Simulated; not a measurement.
## PBE against r2SCAN: KNbO3

Take KNbO$_{3}$ in the cubic perovskite structure (space group Pm-3m, No. 221; a = 4.026 Å) as the base.

(Cell as relaxed with PBE.)

Levels (PAW): PBE (420 eV, no SOC); r2SCAN (500 eV, no spin-orbit coupling).

Each level relaxes its own structure.

| quantity | PBE | r2SCAN |
|---|---|---|
| volume per atom | 13.06 Å³ | ? |
| lattice parameter a | 7.609 bohr | ? |
| band gap | 1.53 eV | ? |
| gap character | indirect, R → Γ | ? |

Task: What does r2SCAN give?

Result: 
- volume per atom, r2SCAN: 12.76 Å³
- lattice parameter a, r2SCAN: 7.552 bohr
- band gap, r2SCAN: 1.95 eV
- gap character, r2SCAN: indirect, R → Γ

PBE's volume per atom lies 0.291 Å³ above r2SCAN's (2.3 %); PBE's lattice parameter a lies 0.057 bohr above r2SCAN's (0.8 %); PBE's band gap lies 0.42 eV below r2SCAN's; the two agree on the gap character. Neither level is exact; r2SCAN is the comparison here, not a measurement.

No phonon test of stability was made. Many cubic perovskites are stable only at high temperature; tilts and polar distortions were not tested. This is not the structure that KNbO3 has at room temperature and ambient pressure.
